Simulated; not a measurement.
# Pressure series in Ti

Consider Ti in the hcp (Mg type) structure (space group P6_3/mmc, No. 194; a = 2.939 Å, c = 4.650 Å).

Cell and atoms are relaxed at each pressure.

Level of theory: PBE/PAW, without spin-orbit coupling, earlier PAW set.

```json
[
 {"P (GPa)": "-2.00", "V (Å³/atom)": "17.714"},
 {"P (GPa)": "-1.00", "V (Å³/atom)": "17.548"},
 {"P (GPa)": "3.01", "V (Å³/atom)": "16.948"},
 {"P (GPa)": "7.00", "V (Å³/atom)": "16.434"},
 {"P (GPa)": "15.00", "V (Å³/atom)": "15.576"},
 {"P (GPa)": "30.00", "V (Å³/atom)": "14.352"},
 {"P (GPa)": "50.00", "V (Å³/atom)": "13.161"},
 {"P (GPa)": "75.00", "V (Å³/atom)": "12.040"},
 {"P (GPa)": "100.00", "V (Å³/atom)": "11.109"}
]
```

A third-order Birch–Murnaghan fit to these points gives V₀ = 17.37 Å³/atom, B₀ = 120 GPa and B₀′ = 3.1. At pressure 100 GPa the volume is 64.0 % of V₀.

Load acts through the strain it causes; cell and atoms are relaxed under it. Whether these cells are dynamically stable was not tested. Competing high-pressure phases were not computed. All final runs are without spin polarisation.
